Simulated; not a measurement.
Start from CdSe in the zinc blende structure (space group F-43m, No. 216; a = 6.082 Å). Axes: x, y, z lie along the cube axes.

Level of theory: PBEsol, without spin-orbit coupling.

Before the change:

```
Quantity                            Result
---------------------  -------------------
Valence-band top at Γ  0.00, 0.00, 0.00 eV
Pressure                          0.00 GPa
```

It is then changed as follows: uniaxial strain ε_zz = −1.00 %, all other strain components held at zero; the atoms relax in the strained cell.

Q: Predict the new valence-band top at Γ and pressure.

A: The valence-band top at Γ (three highest levels, from the VBM) goes from 0.00, 0.00, 0.00 eV to 0.00, -0.03, -0.03 eV; the pressure (mean of the normal stresses, compression positive) goes from zero to 0.54 GPa.

The levels and masses belong to the bands next to the band gap. No phonon test of stability was made.
